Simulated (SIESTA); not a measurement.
Troubleshooting SIESTA: a failed run on a sheet of HfS2 (3 atoms in the cell). The aim is a self-consistent single point with DFT, GGA PBE, numerical atomic orbitals DZP, PseudoDojo PBE standard norm-conserving potentials (rewritten from UPF to PSML).

Input:

```
# files in the folder: Hf.psml S.psml (PseudoDojo PBE standard)
SystemName  HfS2
SystemLabel HfS2

NumberOfAtoms                3
NumberOfSpecies              2
%block ChemicalSpeciesLabel
  1 72 Hf
  2 16 S
%endblock ChemicalSpeciesLabel
LatticeConstant              3.613429 Ang
%block LatticeVectors
     1.000000000    0.000000000    0.000000000
    -0.500000138    0.866025318    0.000000000
     0.000000000    0.000000000    4.687491023
%endblock LatticeVectors
AtomicCoordinatesFormat      Ang
%block AtomicCoordinatesAndAtomicSpecies
    -0.004361406   -0.014532567    8.478138350  1
     0.003716076    2.101536199    9.933630410  2
     1.807361137    1.042314239    6.995088301  2
%endblock AtomicCoordinatesAndAtomicSpecies

XC.functional                GGA
XC.authors                   PBE
PAO.BasisSize                DZP
PAO.EnergyShift              0.01 Ry
MeshCutoff                   350 Ry
%block kgrid.MonkhorstPack
    6   0   0  0.0
    0   6   0  0.0
    0   0   1  0.0
%endblock kgrid.MonkhorstPack
OccupationFunction           MP
OccupationMPOrder            1
ElectronicTemperature        2320.9 K
Spin                         spin-orbit
%block DM.InitSpin
  1 0.00 0.00 0.00
  2 0.00 0.00 0.00
  3 0.00 0.00 0.00
%endblock DM.InitSpin

MaxSCFIterations             150
SCF.Mixer.Method             Pulay
SCF.Mixer.Weight             0.2
SCF.Mixer.History            6
SCF.DM.Tolerance             1.0E-04
Diag.ParallelOverK           true
WriteForces                  true
Charge.Mulliken              end
```

The program printed (abridged):

```
reinit: Reading from file input.fdf

reinit: System Name: HfS2
reinit: System Label: HfS2

NOTE on units for spin output:
{S} is the spin magnetic moment, in units of the Bohr magneton,
assuming a g-factor for the electron spin of exactly 2.
The spin magnetic moment is then numerically equal to the charge inbalance,
in units of electrons, between the spin-up and -down channels.

Reading KB projs from Hf psml data
The PSML file does not contain lj projs
The PSML file does not contain lj projs

Stopping Program from Node:    0
Stopping Program from Node:    0
```

**Question.** Read the log: what does the program object to, and what is the fix?

**Answer.** The fault is spin-orbit coupling with scalar-relativistic potentials; here the program stops on it instead of giving results. To fix it, use fully relativistic potentials, or drop the coupling. The program stopped before any SCF iteration.

The sound input it was made from differs as follows (other fixes are possible):
```diff
-Spin                         spin-orbit
-%block DM.InitSpin
-  1 0.00 0.00 0.00
-  2 0.00 0.00 0.00
-  3 0.00 0.00 0.00
-%endblock DM.InitSpin
```

With that input, the run converged in 10 iterations: free energy E − TS -2136.9076 eV; top of the valence band (on the code's own zero) -5.37 eV; gap on the k-point mesh 0.99 eV; pressure averaged over the cell with its vacuum 0.10 GPa; largest force (vector length) 0.259 eV/Å (DFT, GGA PBE, numerical atomic orbitals DZP, PseudoDojo PBE standard norm-conserving potentials (rewritten from UPF to PSML)).

On the sound input: the starting cell was generated: these elements placed on a structure prototype, without a prior relaxation; it need not be a known phase or ordering of this composition. Its atoms were displaced at random. Spin-orbit coupling is off. Values carry the incompleteness of an atom-centred basis.
